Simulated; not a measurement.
ZnS under load (space group F-43m), PBEsol, rigid bands. Condition of this run: hydrostatic pressure 5 GPa (the target of the relaxation). Band gap 2.33 eV, N_c = 2.03e18 cm⁻³ and N_v = 7.62e19 cm⁻³ at 300 K, conductivity masses of 0.190 mₑ (electrons) and 0.692 mₑ (holes). Take k_BT = 0.02585 eV.

### Question
Find the intrinsic carrier density and the intrinsic Fermi level.

### Answer
n_i = √(N_c N_v) exp(−E_g/2k_BT) = 1.24e19 × exp(−45.06) = 3.3e-1 cm⁻³. The level lies (k_BT/2) ln(N_v/N_c) = 47 meV from mid-gap (positive towards the conduction band). Each 0.1 eV added to the gap lowers n_i by a factor of 6.9.

### Question
What thermal injection velocity √(2k_BT/πm) limits a ballistic channel?

### Answer
1.23e7 cm/s for electrons and 6.47e6 cm/s for holes, a ratio of √(m_h/m_e) = 1.91, for dilute carriers.

### Question
What built-in voltage has an abrupt junction with N_A = 1e16 and N_D = 1e17 cm⁻³, all dopants ionised?

### Answer
V_bi = E_g/e − (k_BT/e) ln(N_c N_v/(N_A N_D)) = 2.33 − 0.02585 × 11.95 = 2.02 V, for the computed gap.

Rigid bands with the computed gap; masses take one relaxation time for all states. Spin-orbit coupling is left out; where it splits the top of the valence band, N_v and the p-type Seebeck coefficient come out somewhat high without it.
